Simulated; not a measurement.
Input:

End structure of the (20-21) surface of TiB2 in its 1x1 cell (cut with top plane B + Ti, bottom plane B + Ti), outermost plane spacing 0.20 Å in the ideal cut:

```xyz
27
Lattice="3.0322 0.0000 0.0000 -1.5161 6.9606 0.0000 0.0000 0.0000 26.5000" Properties=species:S:1:pos:R:3 pbc="T T T"
B      1.5161     4.7142     8.2567
Ti     0.0000     3.0492     8.4146
B      1.5162     1.3447     8.6522
B      0.0000     0.8680     9.2718
Ti     0.0000     5.9590     9.5219
B      1.5161     4.1461     9.8501
B      0.0000     3.8162    10.6464
Ti     1.5161     2.0015    10.8609
B      0.0000     0.1687    10.9607
B      0.0000     6.8037    11.7840
Ti     1.5161     4.9819    12.0305
B      0.0000     3.1603    12.2669
B      1.5161     2.8240    13.0736
Ti     0.0000     1.0035    13.2500
B      0.0000     6.1436    13.4264
B      1.5161     5.8073    14.2331
Ti     0.0000     3.9857    14.4695
B      1.5161     2.1639    14.7160
B      0.0000     1.8384    15.5393
Ti     1.5161     0.0056    15.6391
B      1.5161     5.1514    15.8536
B      0.0000     4.8216    16.6499
Ti     1.5161     3.0086    16.9781
B      0.0000     1.1391    17.2282
B      1.5161     0.6623    17.8478
Ti     1.5161     5.9184    18.0854
B      0.0000     4.2534    18.2433
```

Set-up: 27 atoms, B18Ti9, 10.1 Å thick at the start (thin: gaps and levels are the slab's own); mesh 13x6x1; 0.1 eV smearing; dipole correction on; all atoms relaxed; held to the part of the start's symmetry that mesh and held atoms allow; no spin, no spin-orbit, no U.

Task: What is the computed surface energy (mean of both faces) (PBE)?

Result: 4.08 J/m²

Task: What work function of the top face does PBE give?

Result: 4.93 eV
